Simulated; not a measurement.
## Band gap of SiC (P6₃mc, No. 186, 12 atoms in the cell; start COD 9010158) at several levels of theory

No measured value is used here.

| level (code) | value (eV) |
|---|---|
| PBE | ___ |
| PBEsol | 1.90 (indirect) |
| r²SCAN | 2.37 (indirect) |
| PBE0 | 3.63 (indirect) |
| r²SCAN0 | 3.85 (indirect) |

Q: What belongs in the gaps?

A: 
- PBE, value (eV): 2.01 (indirect)

Computed values are for a static lattice.  Values are at the measured cell. Cutoffs and k meshes differ between the levels. The program's density-functional and Hartree–Fock values are scalar-relativistic unless marked +SOC, with PAW data made under PBE.
